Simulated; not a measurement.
# Worked sum: energy change from cell B to cell A (O taken out, in a slab cell with 12 atoms a plane)

We look at the energy change from cell B to cell A (O taken out, in a slab cell with 12 atoms a plane). Reaction: cell B → cell A + 1/2 O2 (gas). The sign is products less reactants.

A: a slab of ZnO (wurtzite, P6₃mc) cut along (1 0 -1 0), 95 atoms, rectangular cell of 9.84 × 10.59 Å (104.2 Å²), symmetry Pm within 0.02 Å, 9.5 Å thick under 16 Å of vacuum, in-plane vectors held at the crystal's; planes from bottom to top: Zn6O6 × 6 | Zn12O11, its two faces unlike (dipole correction applied); O missing from the crystal's sites; added, foreign or displaced atoms, within the planes: Zn bound to 2 O at 2.00 Å; spin state with PBE: run without spin.

B: a slab of ZnO (wurtzite, P6₃mc) cut along (1 0 -1 0), 96 atoms, rectangular cell of 9.84 × 10.59 Å (104.2 Å²), symmetry Pmc2₁ within 0.02 Å, 9.4 Å thick under 16 Å of vacuum, in-plane vectors held at the crystal's; planes from bottom to top: Zn6O6 × 8; all atoms within 0.5 Å of the crystal's sites, so no reconstruction; spin state with PBE: run without spin.

The program with PAW potentials; structures come from PBE relaxations, nuclei static, no net charge. The program runs with its default PAW set. Other levels take these structures. The lattices are those relaxed with PBE, so at other levels the solids can be strained. Larger cells are relaxed from a start prepared with the learned potential CHGNet, on a coarser mesh till forces fall under 0.03 eV/Å, which some starts already meet. A dispersion term (D3(BJ), or D4 for r2SCAN) was computed beside these levels and is taken off wherever the name lacks it. The PAW files were made for PBE and serve at the other functionals too. Space groups of crystals are read within 0.01 Å. Cell A has symmetry Pm within 0.02 Å and got no random move, so less symmetric positions, which may lie lower, weren't tried.

Total energies of the cells in eV, at zero smearing width. They compare only within one column; the weights balance every element.

```json
[
 {"cell": "A: ZnO(1 0 -1 0) slab with Zn added or displaced, O sites empty", "atoms": "95", "weight": "+1", "r2SCAN": "-186372.73822"},
 {"cell": "B: ZnO(1 0 -1 0) slab", "atoms": "96", "weight": "−1", "r2SCAN": "-186942.01603"},
 {"cell": "O2 (gas)", "atoms": "2", "weight": "+1/2", "r2SCAN": "-1131.96020"}
]
```

r2SCAN: (-186372.73822) − (-186942.01603) + 1/2 × (-1131.96020) = 3.298 eV.

What follows from the r2SCAN value: Per mole of the reaction as written, 3.298 eV × 96.485 = 318.2 kJ.
